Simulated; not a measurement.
An input (r2SCAN (PAW, spin-orbit coupling left out)):

Input:
```yaml
crystal:
  lattice:
    - [3.3045214758, -0.0014557363, 0.0294382236]
    - [-1.6535214426, 2.7277720947, -0.0103766847]
    - [0.0289522625, 0.0049314293, 3.1443429703]
  atoms:
    - { symbol: Mo, position: [0, 0, 0] }
    - { symbol: P, position: [0.6666666667, 0.3333333333, 0.5] }
basis: { ecutwfc: 500, ecutrho_ratio: 4, xc_grid: 4, fft_grid_basis: typed }
kpoints: { mp_grid: { grid: [17, 17, 15] } }
hamiltonian:
  xc: r2scan
  dispersion: none
  pseudopotentials: { kind: paw }
scf: { occupations: { method: fermi_dirac, width: 0.05 }, convergence: { dr2_threshold: 0.0000000002 } }
relax: { f_tol: 0.005, max_steps: 50 }
output: { forces: true, stress: true }
checkpoint: { write: state.ck, write_every: 1000 }
```

Question: Which symmetry and how many k-points will the program report, and about how many plane waves at Γ?

Answer: Space group P1 (ITA 1) with 1 operations, k-points 2168 of 4335, and 707 plane waves at Γ.

Question: And the final pressure?

Answer: 4.78 GPa (compression positive).

The cells carry an imposed strain or load. Stability against distortions was not tested. The final runs are not spin-polarised. The cell was made from MoP (space group P-6m2, No. 187) by this change: strain tensor (xx, yy, zz, yz, xz, xy) = (+2.15, −2.66, −1.17, +0.16, +0.91, −0.05) %.
